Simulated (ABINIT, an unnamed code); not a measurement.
An unnamed-code input for a self-consistent single point of MnSnF6 (R-3, 8 atoms in the cell) (DFT, PBEsol, plane waves, PAW files made with PBE):

Unnamed-code input:
```yaml
# MnSnF6
crystal:
  lattice:
    - [2.69588300, 1.55646900, 4.86031600]
    - [-2.69588300, 1.55646900, 4.86031600]
    - [0.00000000, -3.11293800, 4.86031600]
  atoms:
    - { symbol: Mn, position: [0.50000000, 0.50000000, 0.50000000], spin: 4.0 }
    - { symbol: Sn, position: [0.00000000, 0.00000000, 0.00000000] }
    - { symbol: F, position: [0.11575000, 0.75861700, 0.36815000] }
    - { symbol: F, position: [0.88425000, 0.24138300, 0.63185000] }
    - { symbol: F, position: [0.36815000, 0.11575000, 0.75861700] }
    - { symbol: F, position: [0.63185000, 0.88425000, 0.24138300] }
    - { symbol: F, position: [0.75861700, 0.36815000, 0.11575000] }
    - { symbol: F, position: [0.24138300, 0.63185000, 0.88425000] }
kpoints:
  mp_grid:
    grid: [3, 3, 3]
hamiltonian:
  xc: pbesol
  pseudopotentials:
    paw: { folder: ./paw }
    kind: paw
magnetization:
  spin_polarized: true
scf:
  occupations:
    method: fermi_dirac
    width: 0.01 eV
output:
  forces: true
  eigenvalues: true
  stress: true
```

**Question.** Translate this input to ABINIT.

**Answer.** This is the input that was run; spellings and numerical settings could be chosen otherwise.

```
# MnSnF6, PseudoDojo nc-sr-04 PBEsol standard
pp_dirpath "./"
pseudos "Mn.upf, Sn.upf, F.upf"
acell 3*1.0
rprim
         5.0944809010    2.9412999196    9.1846661191
        -5.0944809010    2.9412999196    9.1846661191
         0.0000000000   -5.8825998392    9.1846661191
natom 8
ntypat 3
znucl 25 50 9
typat 1 2 3 3 3 3 3 3
xcart
        -0.0000000000    0.0000000000    7.2904740000
         0.0000000000    0.0000000000    0.0000000000
        -1.7330943414    0.2148969899    6.0390252554
         1.7330943414   -0.2148969899    8.5419227446
         0.6804409182   -1.6083522218    6.0390252554
        -0.6804409182    1.6083522218    8.5419227446
         1.0526534232    1.3934552318    6.0390252554
        -1.0526534232   -1.3934552318    8.5419227446
      Angstrom
ecut 1306 eV
nsppol 2
spinat
      0 0 4
      0 0 0
      0 0 0
      0 0 0
      0 0 0
      0 0 0
      0 0 0
      0 0 0
occopt 3
tsmear 0.00036749
nband 48
kptopt 1
ngkpt 3 3 3
nshiftk 1
shiftk 0 0 0
nstep 60
tolvrs 1.0e-11
prtwf 0
prtden 0
prtvol 1
```

Basis settings and potentials, where a program has them, do not carry over. This input uses DFT, PBEsol, plane waves, norm-conserving pseudopotentials (PseudoDojo nc-sr-04 PBEsol standard).

The starting cell comes from a database of computed structures (which also holds hypothetical and non-ambient phases and stackings), without a prior relaxation at this level. Its lattice was rescaled by a random factor within 2.5 % of one.
